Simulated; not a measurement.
Worked calculations on one periodic cell of amorphous Si₂₄O₄₉Ba: Si24O49Ba, 74 atoms, volume 1128.7 Å³, made by a melt-quench on the CHGNet potential and relaxed with DFT. O atoms were pushed apart under 1.9 Å during the dynamics, to hinder bonds among them. It is a model cell: composition and starting density were chosen by hand, and all elements were melted together. Cycles of charging were run to anneal it. All values below come from PBE, scalar-relativistic without spin-orbit coupling (plane waves to 420 eV, PAW). Unless said otherwise, sampling: a 2×2×2 Γ-centred mesh; Fermi-Dirac width 0.02 eV; no spin polarisation. Its volume was held where the quench left it, its shape was free, and it stands at a mean pressure of 0.7 GPa with stress components up to 0.7 GPa; the relaxation ran on the zone centre alone. Its density went from a set 2.35 to 2.35 g/cm³. The cell is small and was quenched far faster than a real film, so it is one sample of the glass.

Four energies for an added electron at PBE on the zone centre alone (charged cells in a uniform background, spin-polarised): neutral at the neutral geometry -49090.877 eV; charged at the neutral geometry -49084.507 eV; charged and relaxed -49084.527 eV; neutral at the charged geometry -49090.854 eV.

Question: Find the two relaxation energies and their sum, the reorganisation energy.

Answer: On charging: -49084.507 − (-49084.527) = 0.020 eV. On discharging: -49090.854 − (-49090.877) = 0.023 eV. The sum is 0.043 eV. The carrier's level spreads over 60 of the 74 atoms' worth, more than a fifth of the atoms or a third of the atoms of its main element (six at least), and the sum is small, so it counts as a band carrier, whose relaxation energy shrinks as the cell grows. PBE's self-interaction favours spread-out carriers, so a hybrid can localise more.

Four energies for a hole at PBE on the zone centre alone (charged cells in a uniform background, spin-polarised): neutral at the neutral geometry -49090.877 eV; charged at the neutral geometry -49092.518 eV; charged and relaxed -49092.918 eV; neutral at the charged geometry -49090.320 eV.

Question: Find the two relaxation energies and their sum, the reorganisation energy.

Answer: On charging: -49092.518 − (-49092.918) = 0.400 eV. On discharging: -49090.320 − (-49090.877) = 0.557 eV. The sum is 0.957 eV. The carrier's level spreads over 3 of the 74 atoms' worth, so it counts as localised, most on one O atom with neighbours Si 1.57 Å, Ba 2.41 Å (neutral geometry). The values are uncorrected: the image energy of a point charge in this cell, 2.84 × 14.40 / (2 × 10.4) = 2.0 eV before screening, is screened by electrons alone at the fixed geometry and by ions too after relaxing, and the carrier can be spread before it relaxes, so each term can be off by up to that value times 1/ε∞. In a silica glass, whose ε∞ is small, that bound is larger than either relaxation energy found here. PBE's self-interaction favours spread-out carriers, so a hybrid can localise more.
